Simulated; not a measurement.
Start from Al in the fcc (Cu type) structure (space group Fm-3m, No. 225; a = 4.0408 Å; relaxed with 0.1 eV smearing). Axes: x, y, z lie along the cube axes.

Computed with PBE/PAW, no spin-orbit coupling, earlier PAW set.

For the base:

* **Shortest interatomic distance**: 2.857 Å

Now apply this change: compressive biaxial strain of 3.83 % in the plane normal to [111], as in epitaxy on a mismatched substrate; the out-of-plane cell vector and the atoms relax.

Task: What happens to the energy relative to the base, ratio −ε⊥/ε∥ and shortest interatomic distance?

Result: The energy goes up by 23 meV/atom; the ratio −ε⊥/ε∥ is 0.92; the shortest interatomic distance drops by 0.109 Å (2.857 Å → 2.748 Å).

Stability against distortions was not tested.
